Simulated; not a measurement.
System: HgF (I4/mmm, No. 139; cell taken from a computed entry). Method: PBE-D3(BJ) (PAW).

Run with plane-wave cutoff 500 eV, scalar-relativistic PAW data made under PBE.

Computed at the level's own relaxed cell.

Q: What does this level give for the volume per atom, equilibrium lattice constant a and lattice parameter c?

A: 
* **volume per atom**: 19.24 Å³/atom
* **equilibrium lattice constant a**: 3.750 Å
* **lattice parameter c**: 10.943 Å

Note: the relaxation could not lower the start's symmetry, so the cell can be a saddle point above a distorted one.

Spin–orbit coupling is not included; it can shift volumes and moduli of such heavy elements.

It cost around 120 core-seconds (rough) of CPU time.

The program is an electronic-structure code.
